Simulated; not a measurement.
Output of an unnamed-code run (abridged):

```
WARN the atoms were moved onto the symmetric positions of the space group found under crystal.symmetry.tolerance 1.0e-5 (fractional …
WARN basis.ecutwfc = 500 eV, the default
WARN dft: RAYON_NUM_THREADS=1 ignored (pool sized by the plan → 1); use --threads N
Pseudopotentials: kind: paw
Pseudopotential: Co, paw, valence charge 17
Pseudopotential: Cr, paw, valence charge 14
Crystal: 8 atoms, lattice volume = 77.206 Å³
Basis set: ecut = 500 eV, 1941 PW (Γ), exchange–correlation on 144×144×120 points (64 copies of the dense FFT grid, shifted against one another)
Bands: 93, of which v1, the nominal top of the filled ones, is band 65 counted from 1 (64 counted from 0)
Symmetry: 24 space group operations
Space group: P63/mmc (ITA 194), of the structure as read, at distance tolerance 4.3e-5 Å
Magnetic group: BNS 194.263 (UNI 1493), of the structure as read, at distance tolerance 4.3e-5 Å
k-points: 15 of 125
PAW frozen core: Co, regenerated for the run's functional
PAW frozen core: Cr, regenerated for the run's functional
Initial density: superposition of atomic densities (chi_scale 0.1, normalization cell)
Starting moments: Σ|m| = 24 μB on 8 of 8 sites
Initial wavefunctions: pseudopotential atomic-orbital guess
Eigensolver: davidson
Functional: x = r2scan, c = r2scan; τ floored in thin density (d = 2e-4 eV/Å³)
SCF iter   1: F=—  HF=-37544.374764 eV  |F-HF|=—  |Δ(HF+E_count)|=         —  Δρ=1.40e-1 (↑1.40e-1 ↓6.24e-2)  dr2=1.81e1  dr2_τ=1.91e-1  dr2_m=3.21e0  M=16.958 μB ∫|m|=17.420 μB  β_m=1.00  ethr=3.10e-3  ⟨swp⟩=5.7  Hψ=9314  notcnv=0  defer=48
Mixer restart at iter 1: flushing history
all-band conjugate gradients solve this SCF's bands
preconditioner: auto → Kerker (q_TF=auto, 2.976 Å⁻¹)
spin=Collinear: Kerker preconditioning applied to the charge; magnetization (m = ρ↑ − ρ↓) channel mixes plain (no charge-response kernel on spin).
SCF iter   2: F=—  HF=-37542.142964 eV  |F-HF|=—  |Δ(HF+E_count)|=    2.23e0  Δρ=4.51e-2 (↑4.39e-2 ↓4.51e-2)  dr2=6.78e0  dr2_τ=8.40e-2  dr2_m=1.10e-1  M=15.534 μB ∫|m|=16.759 μB  β_m=1.00  ethr=3.10e-3  ⟨swp⟩=3.4  Hψ=5331  notcnv=0  defer=384  κ⁻¹=1.0e0(r=1)
   [... lines left out ...]
SCF iter  20: F=—  HF=-37552.582607 eV  |F-HF|=—  |Δ(HF+E_count)|=   2.62e-6  S|Δr|=    0.00e0  Δρ=1.92e-5 (↑1.70e-5 ↓1.92e-5)  dr2=7.22e-7  dr2_τ=1.10e-8  dr2_m=5.68e-8  M=1.921 μB ∫|m|=11.722 μB  β_m=1.20  ethr=5.31e-9  ⟨swp⟩=2.2  Hψ=3398  [...]
SCF iter  21: F=—  HF=-37552.582607 eV  |F-HF|=—  |Δ(HF+E_count)|=   4.23e-7  S|Δr|=    0.00e0  Δρ=2.08e-5 (↑1.61e-5 ↓2.08e-5)  dr2=4.36e-7  dr2_τ=9.95e-9  dr2_m=6.89e-9  M=1.921 μB ∫|m|=11.721 μB  β_m=1.20  ethr=5.55e-10  ⟨swp⟩=2.0  Hψ=3347  [...]
SCF iter  22: F=—  HF=-37552.582607 eV  |F-HF|=—  |Δ(HF+E_count)|=   2.80e-7  S|Δr|=    0.00e0  Δρ=1.24e-5 (↑8.61e-6 ↓1.24e-5)  dr2=1.95e-7  dr2_τ=1.86e-9  dr2_m=3.55e-9  M=1.921 μB ∫|m|=11.721 μB  β_m=1.20  ethr=3.35e-10  ⟨swp⟩=2.0  Hψ=3333  [...]
SCF iter  23: F=-37552.582607 eV  HF=-37552.582607 eV  |F-HF|=1.09e-8  |Δ(HF+E_count)|=   7.84e-8  S|Δr|=    0.00e0  Δρ=4.10e-6 (↑3.90e-6 ↓4.10e-6)  dr2=3.08e-8  dr2_τ=1.31e-10  dr2_m=2.10e-10  M=1.921 μB ∫|m|=11.721 μB  ethr=7.69e-11  ⟨swp⟩=10.6  [...]
SCF 1 converged in 23 iterations: F = -37552.582607 eV  dr2 = 3.08e-8
WARN: the starting moments were not kept: 2 of 8 ended reversed and 6 kept their direction, counting a site from 0.1 μB …
Stability not checked (fill_not_monotonic)
SCF converged after 23 iterations
Magnetization: 1.9207 μB (65.9604 up, 64.0396 down)
Absolute magnetization: 11.7245 μB (∫|ρ↑−ρ↓|, with the PAW one-centre terms)
Spin contamination: 3.1929 ħ² per cell (⟨S²⟩ above its minimum at these occupations)
Per-site moments (μB) at R_I (Å): [(1.1309240471808997, 0.9567510470703285), (1.130924047180899, 0.9567510470703285), (1.1309240471808997, 0.9567510470703288), (1.130924047180899, 0.9567510470703288), (1.1309240471808983, 0.9567510470703285), [...]
Free energy (F): -37552.582607 eV
Harris-Foulkes:  -37552.582607 eV  (|F-HF|=1.09e-8)
Internal energy: -37552.572003 eV  (E = F + TS)
E sigma→0 (E₀):  -37552.579072 eV
Entropy (-TS):   -0.010605 eV (-1.326 meV/atom)
Fermi energy:    22.224439 eV
--- Per-component energies (eV) ---
  E_band       = -1540.066434
  E_kinetic    = 3456.900597
  E_local      = -18297.922480  (includes V_loc(G=0)·N_el)
  E_nonlocal   = 2893.965021
  E_hartree    = 7824.313852
  E_xc         = -1236.040791
  E_vxc        = -1802.827472  (∫ρ·V_xc dr)
  E_paw        = -11554.323240  (= ΣΔE_a)
  E_vpaw       = -3554.138668  (= ΣTr[D̂ρ^β])
   [... lines left out ...]
  max |Σ_I F_I| component: 5.44e-17 eV/Å
--- Stress (GPa, compression-positive) ---
       32.805033       0.000000       0.000000
       -0.000000      32.805033       0.000000
        0.000000       0.000000      30.566175
  P = ⅓ Tr σ = 32.0587 GPa (320.587 kbar)
  The stress holds the Pulay correction. Without it, at fixed plane waves, as pw.x and ABINIT print it: P = 31.9033 GPa
--- Band table (eV; the first three rows and the last of 30) ---
  k-point 0 ↑: bands = ["-77.7050", "-77.6396", "-77.6396", "-77.6293", "-77.6029", "-77.6029", "-51.0209", "-51.0155", "-39.7352", "-39.7301", "-39.6374", "-39.5882", "-39.5882", "-39.5378", "-39.5378", "-39.5241", "-39.5241", "-39.4045", [...]
  k-point 1 ↑: bands = ["-77.6977", "-77.6366", "-77.6361", "-77.6361", "-77.6064", "-77.6064", "-51.0204", "-51.0161", "-39.7285", "-39.7236", "-39.6301", "-39.6301", "-39.6193", "-39.5589", "-39.5589", "-39.4744", "-39.4744", "-39.3918", [...]
  k-point 2 ↑: bands = ["-77.6788", "-77.6555", "-77.6269", "-77.6269", "-77.6156", "-77.6156", "-51.0192", "-51.0176", "-39.7233", "-39.7175", "-39.6468", "-39.6468", "-39.6165", "-39.6165", "-39.5471", "-39.4444", "-39.4063", "-39.4063", [...]
  k-point 14 ↓: bands = ["-75.8930", "-75.8694", "-75.8621", "-75.8583", "-75.8456", "-75.8407", "-53.8646", "-53.8643", "-37.9165", "-37.8985", "-37.8939", "-37.8720", "-37.8641", "-37.8563", "-37.7186", "-37.7147", "-37.6691", "-37.6593", [...]
```

The structure:

```xyz
8
Lattice="4.8080 0.0000 0.0000 -2.4040 4.1639 0.0000 0.0000 0.0000 3.8564" Properties=species:S:1:pos:R:3 pbc="T T T"
Co     2.4040     2.8248     0.9641
Co    -1.2443     3.4943     2.8923
Co     1.1597     0.6696     0.9641
Co     0.0000     1.3391     2.8923
Co     3.6483     0.6696     0.9641
Co     1.2443     3.4943     2.8923
Cr     0.0000     2.7759     0.9641
Cr     2.4040     1.3880     2.8923
```
Moments meant for the start (each program seeds them in its own way; μB, in the order of the atoms Co Co Co Co Co Co Cr Cr): 3.0 3.0 3.0 3.0 3.0 3.0 3.0 3.0.

**Question.** What input produced this log?

**Answer.** Other spellings and defaults could give the same log, and not every line can be read from it. The input that was run (DFT, r2SCAN, plane waves, default PAW files made with PBE):

Unnamed-code input:
```yaml
crystal:
  lattice:
    - [4.808036, 0.000000, 0.000000]
    - [-2.404018, 4.163881, 0.000000]
    - [0.000000, 0.000000, 3.856417]
  atoms:
    - { symbol: Co, position: [0.839200, 0.678400, 0.250000], spin: 3.0 }
    - { symbol: Co, position: [0.160800, 0.839200, 0.750000], spin: 3.0 }
    - { symbol: Co, position: [0.321600, 0.160800, 0.250000], spin: 3.0 }
    - { symbol: Co, position: [0.160800, 0.321600, 0.750000], spin: 3.0 }
    - { symbol: Co, position: [0.839200, 0.160800, 0.250000], spin: 3.0 }
    - { symbol: Co, position: [0.678400, 0.839200, 0.750000], spin: 3.0 }
    - { symbol: Cr, position: [0.333333, 0.666667, 0.250000], spin: 3.0 }
    - { symbol: Cr, position: [0.666667, 0.333333, 0.750000], spin: 3.0 }
kpoints:
  mp_grid: { grid: [5, 5, 5] }
hamiltonian:
  xc: r2scan
  pseudopotentials: { kind: paw }
magnetization:
  spin_polarized: true
scf:
  occupations: { method: cold, width: 0.1 eV }
output:
  forces: true
  eigenvalues: true
  stress: true
```

The starting cell was generated: these elements placed on a structure prototype, without a prior relaxation; it need not be a known phase or ordering of this composition. The magnetic order is the one reached from the typed start; others were not searched systematically. The program warned that a starting moment was not kept. With a pressure of about 32 GPa the cell is away from its equilibrium volume at this level. The unnamed code's pressure includes its estimate of the finite-basis (Pulay) stress.

The unnamed code is a program for electronic structure.
